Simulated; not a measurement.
Take C in the diamond structure (space group Fd-3m, No. 227; a = 3.5716 Å) as the base. Axes: x, y, z lie along the cube axes.

Computed with an electronic-structure code, PBE, PAW, cutoff 420 eV, scalar-relativistic without spin-orbit coupling, earlier PAW set.

The change: tensor shear ε_xy = +1.01 % (engineering shear γ = 0.0202), atoms relaxed at fixed cell.

Problem. Predict the stress tensor and what it implies for the stiffness.

Solution. Stress of the strained cell less that of the base (GPa, compression positive):
```
   0.28  -11.26    0.00
 -11.26    0.28    0.00
   0.00    0.00    0.03
```

Then −Δσ/γ with γ = 2ε = 0.0202 gives relaxed-ion elastic constants: C66 ≈ 557 GPa.

As a check, the harmonic strain energy −½ V₀ Δσ:ε is 4.0 meV/atom; the computed energy rise is 4.0 meV/atom.

Stability against distortions was not tested.
